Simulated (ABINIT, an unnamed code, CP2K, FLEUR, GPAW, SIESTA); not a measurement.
# One structure in several programs: SrAlGeH (P3m1, 4 atoms in the cell)

Self-consistent single point.

```xyz
4
Lattice="4.2658 0.0000 0.0000 -2.1329 3.6943 0.0000 0.0000 0.0000 4.9673" Properties=species:S:1:pos:R:3 pbc="T T T"
Sr     0.0000     2.4629     0.0228
Al     0.0000     0.0000     2.2753
Ge     2.1329     1.2314     2.7881
H      0.0000     0.0000     0.5228
```

Shared settings, as the unnamed code writes them: kpoints.mp_grid.grid = 5 5 4; scf.occupations.method = fermi_dirac; scf.occupations.width = 0.01 eV. Potentials and cutoffs stand in the table.

| code | model | pressure (GPa) | largest force (eV/Å) | gap on the mesh (eV) | cutoff |
|---|---|---|---|---|---|
| ABINIT | LDA (PW92), PAW (JTH v2.0 LDA PAW) | -3.79 | 0.068 | 0.687 | 60 Ry |
| unnamed code | LDA (PW92), PAW files made with PBE | -3.76 | 0.068 | 0.683 | default |
| FLEUR | LDA (Perdew-Zunger), all-electron FLAPW (FLEUR), scalar-relativistic valence | – | 0.077 | 0.701 | Kmax 4.7 1/bohr |
| GPAW | LDA (Perdew-Wang 92), GPAW PAW datasets LDA (gpaw-data 1.0.1) | -3.35 | 0.069 | 0.679 | 800 eV |
| SIESTA | LDA PW92, numerical atomic orbitals DZP, PseudoDojo LDA standard norm-conserving potentials (rewritten from UPF to PSML) | -0.41 | 0.182 | 0.935 | grid 400 Ry |
| CP2K | LDA (Pade form), GPW, DZVP-MOLOPT-SR-GTH basis, GTH-PADE potentials (GTH_POTENTIALS) | -4.05 | 0.204 | 0.594 | grid 500 Ry |

Size of the force on each atom (eV/Å): Sizes of forces hide their directions.

```csv
code,Sr1,Al2,Ge3,H4
ABINIT,0.068,0.063,0.001,0.006
unnamed code,0.068,0.066,0.002,0.004
FLEUR,0.070,0.077,0.013,0.005
GPAW,0.069,0.058,0.008,0.004
SIESTA,0.027,0.080,0.182,0.079
CP2K,0.037,0.139,0.029,0.204
```

A dash marks a value that a program does not give, or that is left out as unsure.

Gaps are read on the mesh.

The spread over the programs that give each value: pressure within 3.64 GPa; largest force within 0.136 eV/Å; gap on the mesh within 0.341 eV.

SIESTA and CP2K use small atom-centred bases, whose incompleteness enters pressures, forces and empty levels differently from a plane-wave cutoff. FLEUR treats all electrons, but the usual bases taken here (sphere radii, linearisation, local orbitals, empty states) were not tested for convergence, so the values are no reference for the others. The unnamed code's pressure is given at a fixed set of plane waves, as the other plane-wave codes print theirs. In the pressure, SIESTA (by 3.35) lies more than 1 GPa from the median of the plane-wave programs. In the gap, SIESTA (by 0.252) lies more than 0.12 eV from the median of the plane-wave programs. In the force vectors, SIESTA (by 0.181) and CP2K (by 0.202) lie more than 0.08 eV/Å from the median of the plane-wave programs.

The starting cell comes from a database of computed structures (which also holds hypothetical and non-ambient phases and stackings), without a prior relaxation at this level.

Keys are those of the unnamed code.
